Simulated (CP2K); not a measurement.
```
GaN
1.0
    3.02874     0.00000     0.00000
    1.51437     2.62296     0.00000
    1.51437     0.87432     2.47295
Ga N
1 1
Direct
  0.00000   0.00000   0.00000
  0.50000   0.50000   0.50000
```

Level of theory: PBEsol, GAPW, pob-TZVP-rev2 basis, all electrons, non-relativistic (CP2K 2026.2).

The set-up and first iterations of a CP2K log for GaN (Fm-3m, 2 atoms in the cell):

```
 GLOBAL| Method name                                                        CP2K
 GLOBAL| Project name                                                       calc
 GLOBAL| Run type                                                   ENERGY_FORCE

 CELL| Volume [angstrom^3]:                                            19.645816
 CELL| Vector a [angstrom]:       3.029     0.000     0.000   |a| =     3.028738
 CELL| Vector b [angstrom]:       1.514     2.623     0.000   |b| =     3.028738
 CELL| Vector c [angstrom]:       1.514     0.874     2.473   |c| =     3.028738
 CELL| Angle (b,c), alpha [degree]:                                    60.000003
 CELL| Angle (a,c), beta  [degree]:                                    59.999997
 CELL| Angle (a,b), gamma [degree]:                                    60.000000
 CELL| Numerically orthorhombic:                                              NO
   [... lines left out ...]
 BRILLOUIN| K-point symmetry accuracy                               0.100000E-05
 BRILLOUIN| K-Point point group symmetrization                               OFF
 BRILLOUIN| Wavefunction type                                            COMPLEX
 BRILLOUIN| List of Kpoints [2 Pi/Bohr]                                       36
 BRILLOUIN| Number           Weight            X              Y              Z
 BRILLOUIN|     1           0.03125       -0.25000       -0.25000       -0.25000
 BRILLOUIN|     2           0.03125       -0.25000       -0.25000        0.00000
 BRILLOUIN|     3           0.03125       -0.25000       -0.25000        0.25000
   [... 33 lines left out ...]
 *******************************************************************************

 Extrapolation method: initial_guess

 Re-scaling the density matrix to get the right number of electrons
                  # Electrons              Trace(P)               Scaling factor
                           38                38.000                        1.000

 Number of electrons:                                                         38
 Number of occupied orbitals:                                                 19
 Number of molecular orbitals:                                                26

 Number of orbital functions:                                                 59
 Number of independent orbital functions:                                     59
 SCF WAVEFUNCTION OPTIMIZATION

  Step     Update method      Time    Convergence         Total energy    Change
     1 NoMix/Diag. 0.20E+00      -     3.10045267     -1977.9810978097 -1.98E+03
     2 Broy./Diag. 0.20E+00      -     0.04972927     -1978.0115872038 -3.05E-02
     3 Broy./Diag. 0.20E+00      -     0.08844206     -1978.3764991903 -3.65E-01
     4 Broy./Diag. 0.20E+00      -     0.10252642     -1977.6278461023  7.49E-01
     5 Broy./Diag. 0.20E+00      -     0.21684602     -1978.1039194065 -4.76E-01
     6 Broy./Diag. 0.20E+00      -     0.22416833     -1976.7291119396  1.37E+00
```

Question: Will this run converge, and how will it end?

Answer: The run ended unconverged after 100 iterations. It gives no final result for the task that was set. The log goes on:

```
   [... 90 lines left out ...]
    97 Broy./Diag. 0.20E+00      -     3.06248156     -2002.9385135084 -4.46E+01
    98 Broy./Diag. 0.20E+00      -     3.06232259     -1958.2933493329  4.46E+01
    99 Broy./Diag. 0.20E+00      -     3.06231530     -2002.9367897610 -4.46E+01
   100 Broy./Diag. 0.20E+00      -     3.06214897     -1958.2917074292  4.46E+01
  Leaving inner SCF loop after reaching   100 steps.

  Overlap energy of the core charge distribution:               0.00000000036523
  Self energy of the core charge distribution:               -601.05079081399469
  Core Hamiltonian energy:                                  -1522.03945939555433
  Hartree energy:                                              55.26840414333709
  Exchange-correlation energy:                                -17.30989514398465

  GAPW| Exc from hard and soft atomic rho1:                   -68.39382279833150
  GAPW| local Eh = 1 center integrals:                        195.23398451971454
  Electronic entropic energy:                                  -0.00011805658789
  Fermi energy:                                                 0.92574459438631

  Total energy:                                             -1958.29170742916995
  Total energy (extrapolated to T->0):                      -1958.29164840087606

   [... lines left out ...]
 * /| |                                                                        *
 * / \                                                            qs_scf.F:702 *
 *******************************************************************************

 ===== Routine Calling Stack =====

            4 scf_env_do_scf
            3 qs_energies
            2 qs_forces
            1 CP2K
Abort(1) on node 0 (rank 0 in comm 0): application called MPI_Abort(MPI_COMM_WORLD, 1) - process 0
```

The starting cell comes from a database of computed structures (which also holds hypothetical and non-ambient phases and stackings), without a prior relaxation at this level. Its lattice was rescaled by up to half a per cent. Values carry the incompleteness of an atom-centred basis.

The run was DFT PBEsol, GAPW, pob-TZVP-rev2 basis, all electrons, non-relativistic. Main settings of its input:

| setting | value |
|---|---|
| CUTOFF | 400 Ry |
| REL_CUTOFF | 50 Ry |
| SMEAR/METHOD | FERMI_DIRAC |
| ELECTRONIC_TEMPERATURE | 116.05 K |
| KPOINTS/SCHEME | MONKHORST-PACK 4 4 4 |
| GAMMA_CENTERED | T |
| XC_FUNCTIONAL | PBE:PBESOL |
| Ga/BASIS_SET | pob-TZVP-rev2 |
| Ga/POTENTIAL | ALL |
| N/BASIS_SET | pob-TZVP-rev2 |
| N/POTENTIAL | ALL |
| METHOD | GAPW |
